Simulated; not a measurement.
A run: ZrB2 with a change (tensor shear ε_xz = +1.71 %); the program, PBE, PAW, cutoff 420 eV, spin-orbit coupling left out.

Input:

Input:
```yaml
crystal:
  lattice:
    - [3.1714303494, 0, 0.054231459]
    - [-1.5857151747, 2.7465392489, -0.0271157295]
    - [0.0605651589, 0, 3.541822158]
  atoms:
    - { symbol: Zr, position: [0, 0, 0] }
    - { symbol: B, position: [0.6666666667, 0.3333333333, 0.5] }
    - { symbol: B, position: [0.3333333333, 0.6666666667, 0.5] }
basis: { ecutwfc: 420, ecutrho_ratio: 4, xc_grid: 2, fft_grid_basis: typed }
kpoints: { mp_grid: { grid: [21, 21, 16] } }
hamiltonian:
  xc: pbe
  dispersion: none
  pseudopotentials: { kind: paw }
scf: { occupations: { method: fermi_dirac, width: 0.1 }, convergence: { dr2_threshold: 0.0000000003 } }
relax: { f_tol: 0.005, max_steps: 50 }
output: { forces: true, stress: true }
checkpoint: { write: state.ck, write_every: 1000 }
```

Output (explanatory and most iteration lines left out):

```
Relaxation: its limit of steps is 50 (relax.max_steps)
Pseudopotential: Zr, paw, valence charge 12
Pseudopotential: B, paw, valence charge 3
Crystal: 3 atoms, lattice volume = 30.842 Å³
Basis set: ecut = 420 eV, 585 PW (Γ), exchange–correlation on 48×48×48 points (8 copies of the dense FFT grid, shifted against one another)
Bands: 13, of which v1, the nominal top of the filled ones, is band 9 counted from 1 (8 counted from 0)
Symmetry: 4 space group operations
Space group: C2/m (ITA 12), of the structure as read, at distance tolerance 3.1e-5 Å
k-points: 1859 of 7056
Functional: x = pbe(κ = 0.804, μ = 0.2195149727645171), c = pbe(β = 0.06672455060314922)
SCF iter   1: F=—  HF=-4498.697237 eV  |F-HF|=—  |Δ(HF+E_count)|=         —  Δρ=1.55e-3  dr2=6.02e-4  ethr=1.77e-3  ⟨swp⟩=4.8  Hψ=117165  notcnv=0
SCF iter   2: F=—  HF=-4498.697214 eV  |F-HF|=—  |Δ(HF+E_count)|=   2.31e-5  Δρ=9.34e-4  dr2=3.19e-4  ethr=3.34e-6  ⟨swp⟩=2.2  Hψ=52655  notcnv=0
SCF 1 converged in 8 iterations: F = -4498.697199 eV  dr2 = 1.78e-10
relax step   1: F+E_penalty+E_count = -4498.69719898 eV  Δ(F+E_penalty+E_count) = +0.000e0 eV  max|allowed force component| = 7.030e-3 eV/Å  Δτ_max = 0.0000 Å  (8 SCF iters, accepted)
Crystal: 3 atoms, lattice volume = 30.842 Å³
SCF iter   1: F=—  HF=-4498.697186 eV  |F-HF|=—  |Δ(HF+E_count)|=         —  Δρ=2.44e-5  dr2=2.07e-7  ethr=1.13e-9  ⟨swp⟩=1.0  Hψ=93296  notcnv=0
SCF iter   2: F=—  HF=-4498.697200 eV  |F-HF|=—  |Δ(HF+E_count)|=   1.40e-5  Δρ=7.17e-6  dr2=1.28e-8  ethr=1.13e-9  ⟨swp⟩=2.0  Hψ=30836  notcnv=0
SCF 2 converged in 7 iterations: F = -4498.697200 eV  dr2 = 2.09e-17
relax step   2: F+E_penalty+E_count = -4498.69720039 eV  Δ(F+E_penalty+E_count) = -1.410e-6 eV  max|allowed force component| = 4.080e-3 eV/Å  Δτ_max = 0.0001 Å  (7 SCF iters, accepted)
SCF converged after 7 iterations
Free energy (F): -4498.697200 eV
Internal energy: -4498.687946 eV  (E = F + TS)
E sigma→0 (E₀):  -4498.692573 eV
Entropy (-TS):   -0.009254 eV (-3.085 meV/atom)
Fermi energy:    15.758050 eV
--- Forces (eV/Å), atoms counted from 1 ---
  atom   1  Zr     0.00000000     0.00000000     0.00000000
  atom   2  B      0.00000000     0.00408003     0.00000000
  atom   3  B     -0.00000000    -0.00408003    -0.00000000
--- Stress (GPa, compression-positive) ---
        0.449292       0.000000      -8.575352
        0.000000       0.097471       0.000000
       -8.575352       0.000000       0.523907
  P = ⅓ Tr σ = 0.3569 GPa (3.569 kbar)
--- Relaxed structure (2 steps of the walk, 2 accepted, 0 SCFs on fresh bases) ---
  atoms:
    - { symbol: Zr, position: [2.113329593933357e-41, 0.0, -1.1066226415011397e-39] }
    - { symbol: B, position: [0.6666897665818633, 0.33337953316372626, 0.49999999999999994] }
    - { symbol: B, position: [0.33331023341813676, 0.6666204668362736, 0.5] }
```

The cells carry an imposed strain or load. No phonon test of stability was made. The final runs are not spin-polarised. The cell was made from ZrB2 (space group P6/mmm, No. 191) by this change: tensor shear ε_xz = +1.71 %.
